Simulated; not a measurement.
Density of states of ZnGeN₂ (Pna2_1, 16 atoms in the cell).

```yaml
crystal:
  lattice:
    - [5.45280, 0.00000, 0.00000]
    - [0.00000, 6.43529, 0.00000]
    - [0.00000, 0.00000, 5.19332]
  atoms:
    - { symbol: Zn, position: [0.58333, 0.87544, 0.99931] }
    - { symbol: Zn, position: [0.41667, 0.12456, 0.49931] }
    - { symbol: Zn, position: [0.91667, 0.37544, 0.49931] }
    - { symbol: Zn, position: [0.08333, 0.62456, 0.99931] }
    - { symbol: Ge, position: [0.07680, 0.12541, 0.00026] }
    - { symbol: Ge, position: [0.92320, 0.87459, 0.50026] }
    - { symbol: Ge, position: [0.42320, 0.62541, 0.50026] }
    - { symbol: Ge, position: [0.57680, 0.37459, 0.00026] }
    - { symbol: N, position: [0.59769, 0.85963, 0.39243] }
    - { symbol: N, position: [0.40231, 0.14037, 0.89243] }
    - { symbol: N, position: [0.90231, 0.35963, 0.89243] }
    - { symbol: N, position: [0.09769, 0.64037, 0.39243] }
    - { symbol: N, position: [0.56613, 0.39008, 0.35900] }
    - { symbol: N, position: [0.43387, 0.60992, 0.85900] }
    - { symbol: N, position: [0.93387, 0.89008, 0.85900] }
    - { symbol: N, position: [0.06613, 0.10992, 0.35900] }
```

Method: PBEsol, default PAW files made with PBE (plane waves).

SCF settings: kpoints.mp_grid.grid = 4 3 4; hamiltonian.xc = pbesol; hamiltonian.pseudopotentials = {kind: paw} (the program's default PAW files); scf.occupations.method = fixed. Keys of the DOS step: output.dos.nscf_kmesh.grid = 6 5 6; output.dos.method = {smearing: {sigma: 0.3}} eV.

The starting cell comes from a database of computed structures (which also holds hypothetical and non-ambient phases and stackings), without a prior relaxation at this level.

Total DOS (both spins), as means of the tabulated values in each energy bin; the zero is the program's Fermi level or highest filled level, and the curve is cut to this window:

```
E (eV) | states/eV/cell
    -7.88 | ### 3.51
    -7.62 | ## 2.68
    -7.38 | ### 3.49
    -7.12 | #### 4.63
    -6.88 | ### 3.88
    -6.62 | ## 2.54
    -6.38 | #### 4.88
    -6.12 | ########## 11.2
    -5.88 | ############### 16.5
    -5.62 | ###################### 24.5
    -5.38 | ############################# 32.9
    -5.12 | ############################## 33.6
    -4.88 | ####################### 25.8
    -4.62 | ############## 16.2
    -4.38 | ########## 11.2
    -4.12 | ######## 9.25
    -3.88 | ######## 8.96
    -3.62 | ######## 9.18
    -3.38 | ######## 8.92
    -3.12 | ####### 7.66
    -2.88 | ###### 6.24
    -2.62 | ###### 6.32
    -2.38 | ####### 7.57
    -2.12 | ####### 8.31
    -1.88 | ######## 8.48
    -1.62 | ######## 9.23
    -1.38 | ######### 9.81
    -1.12 | ######### 9.67
    -0.88 | ######### 10.5
    -0.62 | ########## 11.1
    -0.38 | ####### 7.95
    -0.12 | ### 3.26
     0.12 | # 0.71
     0.38 |  0.07
     0.62 |  0.00
     0.88 |  0.00
     1.12 |  0.00
     1.38 |  0.00
     1.62 |  0.01
     1.88 |  0.03
     2.12 |  0.06
     2.38 |  0.15
     2.62 |  0.24
     2.88 |  0.33
```

The gap on the SCF mesh is 1.82 eV.

Keys are those of the program.
